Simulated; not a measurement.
Start of a relaxation of Rh-slab on Ru-slab (a run towards one local minimum of the spacing) (facing atoms over hollows or bridges; layers strained to one cell):

```
CELL_PARAMETERS angstrom
      2.66752     0.00000     0.00000
     -1.33376     2.31014     0.00000
      0.00000     0.00000    33.21900
ATOMIC_POSITIONS crystal
  Ru 0.33333 0.66667 0.27093
  Ru 0.66667 0.33333 0.33520
  Ru 0.33333 0.66667 0.39947
  Ru 0.66667 0.33333 0.46374
  Rh 0.00000 0.00000 0.53147
  Rh 0.33333 0.66667 0.59734
  Rh 0.66667 0.33333 0.66321
  Rh 0.00000 0.00000 0.72908
```

All values below come from PBE+D3(BJ) (plane waves to 420 eV, PAW). Spin–orbit coupling is left out; the runs are not spin-polarised. Its k-point mesh 18×18×1, Fermi–Dirac width 0.05 eV. A dipole correction is on.

Held fixed: the whole cell; x and y of atoms 7, 8 are held; free forces relaxed under 0.012 eV/Å.

### Question
What does it relax into, and how much energy is released?

### Answer
The energy falls by 0.026 eV, and the end has space group P3m1, which the start had and the run cannot lower; the largest move of an atom within the cell is 0.044 Å (Ru1).

```
CELL_PARAMETERS angstrom
      2.66752     0.00000     0.00000
     -1.33376     2.31014     0.00000
      0.00000     0.00000    33.21900
ATOMIC_POSITIONS crystal
  Ru 0.33333 0.66667 0.27226
  Ru 0.66667 0.33333 0.33511
  Ru 0.33333 0.66667 0.39953
  Ru 0.66667 0.33333 0.46430
  Rh 0.00000 0.00000 0.53037
  Rh 0.33333 0.66667 0.59744
  Rh 0.66667 0.33333 0.66303
  Rh 0.00000 0.00000 0.72843
```
